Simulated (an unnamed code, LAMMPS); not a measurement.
## Amorphous carbon, 1000 atoms, cooled at 50 K/ps under 3 GPa

Cell 20.84 × 20.84 × 20.84 Å, C1000, 1000 atoms. Prepared with Erhart-Albe potential (SiC_Erhart-Albe.tersoff) (LAMMPS): heated to 4700 K at 1.8 g/cm3, cooled to 500 K at 50 K/ps under 3 GPa, released and minimised. 

The numbers are results of PBE, support functions at accuracy medium on the grid of 420 eV (PAW; the unnamed code), not measurements.

Basis: localised support functions (accuracy medium) on a full density matrix. k-points: zone centre alone; occupations: Fermi-Dirac, 0.050 eV; spin polarisation not allowed. No spin-orbit coupling.

Geometry partly relaxed: the largest remaining force component is 1.269 eV/Å.

```json
{
  "energy over the perfect crystal(s), per atom": "0.700 eV/atom",
  "electronic_character_of_the_cell": "no gap resolved at this smearing",
  "coordination (neighbours within 1.695 Å)": "2.4 % 2-fold, 88.6 % 3-fold, 9.0 % 4-fold",
  "C-C bonds, mean ± spread": "1.480 ± 0.070 Å",
  "bond angles, mean ± spread": "117.5° ± 12.0°",
  "pressure": "-8.01 GPa",
  "cost_of_the_final_run": "about 3 core-hours (a rough figure), 18 SCF iterations, 17 GiB"
}
```
